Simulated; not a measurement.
**Bi2Se3 under a change: two layers a cell, second shifted by a/√3 one way, start P-3m1**

Consider Bi$_{2}$Se$_{3}$ in the Bi2Te3 type structure (space group R-3m, No. 166; a = 4.082 Å, c = 27.664 Å (hexagonal axes)).

Perturbation: the layers are restacked (two layers a cell, second shifted by a/√3 one way, start P-3m1; a/√3 is a third of the long diagonal of a hexagonal layer's cell, and shifts in brackets are in units of the in-plane vectors) and relaxed.

Method: PBEsol-D3(BJ), scalar-relativistic without spin-orbit coupling, earlier PAW set. k-mesh 9×9×2 (Γ-centred); smearing 0.05 eV (Fermi–Dirac), for the changed cell.

| quantity | base | changed | shift |
|---|---|---|---|
| volume per atom | 26.61 Å³ | 27.91 Å³ | +1.30 Å³ |
| density | 8.17 g/cm³ | 7.79 g/cm³ | -0.38 g/cm³ |
| shortest interatomic distance | 2.835 Å | 2.829 Å | -0.006 Å |
| energy relative to the base (σ→0) (to 0.01 eV only: unlike meshes or grids) | 0.00 eV/atom | +0.03 eV/atom | +0.03 eV/atom |
| band gap | zero | 0.25 eV | – |
| gap character (in this cell's own zone, which can be folded) | – | direct at Γ | – |

With Bi present, leaving out spin-orbit coupling can change the band edges. The restacked cell kept the symmetry P-3m1 as it relaxed, so its layers could move apart but not slide sideways, and it may not be a minimum. No phonon test of stability was made. The final runs are not spin-polarised. Gaps under 0.05 eV, about the width of the smearing, are given as zero. The zero or small gap of Bi2Se3 can change with the level of theory. Labels are those of the standard path for the cell's own space group.
